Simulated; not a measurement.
**NaNbO3: uniaxial strain ε_zz = +1.44 %**

Take NaNbO₃ in the cubic perovskite structure (space group Pm-3m, No. 221; a = 3.948 Å; a model cell) as the base. Axes: x, y, z lie along the cube axes.

The change: uniaxial strain ε_zz = +1.44 %, all other strain components held at zero, atoms relaxed at fixed cell.

Calculations: DFT with r2SCAN, PAW potentials and a 500 eV plane-wave cutoff, no spin-orbit coupling. k-mesh 8×8×8 (Γ-centred); smearing 0.05 eV (Fermi–Dirac).

| quantity | base | changed | shift |
|---|---|---|---|
| space group | Pm-3m (No. 221) | P4/mmm (No. 123) | – |
| shortest interatomic distance | 1.974 Å | 1.974 Å | 0.000 Å |
| energy relative to the base (free energy F) | 0 meV/atom | +3.4 meV/atom | +3.4 meV/atom |
| band gap | 2.09 eV | 2.04 eV | -0.05 eV |
| gap character | – | indirect, A → Γ | – |
| smallest direct gap | 2.88 eV | 2.85 eV | -0.038 eV |
| stress (xx, yy, zz, yz, xz, xy; compression positive) | – | (-1.08, -1.08, -5.91, 0.00, 0.00, 0.00) GPa | – |

Final structure:

```
NaNbO3
1.0
    3.94835     0.00000     0.00000
    0.00000     3.94835     0.00000
    0.00000     0.00000     4.00520
Na Nb O
1 1 3
Direct
  0.00000   0.00000   0.00000
  0.50000   0.50000   0.50000
  0.00000   0.50000   0.50000
  0.50000   0.50000   0.00000
  0.50000   0.00000   0.50000
```

Cost of the whole job for the changed cell (relaxation, final SCF and bands): around 60 core-seconds (rough).

Whether these cells are dynamically stable was not tested. Many cubic perovskites are stable only at high temperature; tilts and polar distortions were not tested. Labels are those of the standard path for the cell's own space group.
